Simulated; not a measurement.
Response to strain in YN

Start from YN in the rock salt structure (space group Fm-3m, No. 225; a = 4.8562 Å). Axes: x, y, z lie along the cube axes.

Strains are applied to the cell and any free atomic positions relax.

Computed with PBEsol, PAW, 420 eV (no spin-orbit coupling).

Candidates:
(a) uniaxial strain ε_zz = −1.50 %
(b) uniaxial strain ε_zz = +2.00 %
(c) uniaxial strain ε_zz = −3.00 %
(d) uniaxial strain ε_zz = −2.00 %

Notes on the quantities. energy relative to the base: free energy F.

Problem. Order them by energy relative to the base, highest first.

Solution. (c) uniaxial strain ε_zz = −3.00 % (+16 meV/atom), (d) uniaxial strain ε_zz = −2.00 % (+6.7 meV/atom), (b) uniaxial strain ε_zz = +2.00 % (+5.7 meV/atom), (a) uniaxial strain ε_zz = −1.50 % (+3.7 meV/atom)

A case with no gap was solved on a k-mesh chosen for an insulator, which is coarse for it. No phonon test of stability was made. The final runs are not spin-polarised.
